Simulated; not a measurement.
# Al(As,N) alloys, zinc blende start, 16-atom cells

Cells and atoms relaxed. Order is of the mixed sites (0 random, negative unlike neighbours favoured); cells of high symmetry are ordered arrangements. Rows 2 to 4 are one and the same arrangement, with the single N on equivalent sites, so their agreement doesn't show that order is unimportant. Sheared cells and those that changed their type are left out. Enthalpies are against end members in the zinc blende type. The zinc blende type need not be the stable form of AlN, so that mixing against the stable forms can cost more.

The numbers are results of PBE (plane waves to 420 eV, PAW), not measurements. Spin–orbit coupling is left out; PBE gaps are too small against experiment.

```tsv
site fractions	space group	order in the first shell	volume (Å³/atom)	mixing enthalpy (meV a site of the first mixed sublattice)	PBE gap (eV)
(1) As 0.750, N 0.250	Amm2	-0.11	…	…	0.00
(2) As 0.875, N 0.125	F-43m	-0.14	21.46	300	0.00
(3) As 0.875, N 0.125	F-43m	-0.14	21.46	300	0.00
(4) As 0.875, N 0.125	F-43m	-0.14	21.46	300	0.00
```

Question: Complete the blanks.

Answer: 
- (1) As 0.750, N 0.250, volume (Å³/atom): 19.64
- (1) As 0.750, N 0.250, mixing enthalpy (meV a site of the first mixed sublattice): 558
